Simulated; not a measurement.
This input is the reference run, GaAs in the zinc blende structure (space group F-43m, No. 216), computed with PBE, PAW, 420 eV (no SOC), earlier PAW set:

Input:
```yaml
crystal:
  lattice:
    - [0, 2.8730351438, 2.8730351438]
    - [2.8730351438, 0, 2.8730351438]
    - [2.8730351438, 2.8730351438, 0]
  atoms:
    - { symbol: As, position: [0.75, 0.75, 0.75] }
    - { symbol: Ga, position: [0, 0, 0] }
basis: { ecutwfc: 420, ecutrho_ratio: 4, xc_grid: 2, fft_grid_basis: typed }
kpoints: { mp_grid: { grid: [10, 10, 10] } }
hamiltonian:
  xc: pbe
  dispersion: none
  pseudopotentials: { paw: { folder: ./paw }, kind: paw }
scf: { occupations: { method: fermi_dirac, width: 0.05 }, convergence: { dr2_threshold: 0.0000000002 } }
output: { forces: true, stress: true }
checkpoint: { write: state.ck, write_every: 1000 }
```

Write the input for this change: a free-standing slab of 4 layers (8 atoms, 2 a layer) is cut normal to [110], with 15 Å of vacuum and the in-plane cell held at bulk.


Input:
```yaml
crystal:
  lattice:
    - [4.0630852655, 0, 0]
    - [0, 5.7460702876, 0]
    - [0, 0, 21.0946278983]
  atoms:
    - { symbol: As, position: [0.75, 0.5, 0.3555407583] }
    - { symbol: Ga, position: [0.25, 0.25, 0.3555407583] }
    - { symbol: As, position: [1.25, 1, 0.4518469194] }
    - { symbol: Ga, position: [0.75, 0.75, 0.4518469194] }
    - { symbol: As, position: [1.75, 1.5, 0.5481530806] }
    - { symbol: Ga, position: [1.25, 1.25, 0.5481530806] }
    - { symbol: As, position: [2.25, 2, 0.6444592417] }
    - { symbol: Ga, position: [1.75, 1.75, 0.6444592417] }
basis: { ecutwfc: 420, ecutrho_ratio: 4, xc_grid: 2, fft_grid_basis: typed }
kpoints: { mp_grid: { grid: [8, 6, 1] } }
hamiltonian:
  xc: pbe
  dispersion: none
  pseudopotentials: { paw: { folder: ./paw }, kind: paw }
scf: { occupations: { method: fermi_dirac, width: 0.05 }, convergence: { dr2_threshold: 0.0000000008 } }
relax: { f_tol: 0.01, max_steps: 50 }
output: { forces: true, stress: true }
checkpoint: { write: state.ck, write_every: 1000 }
```
This is the input that was run; other choices of cell and start would serve too.

Whether these cells are dynamically stable was not tested.
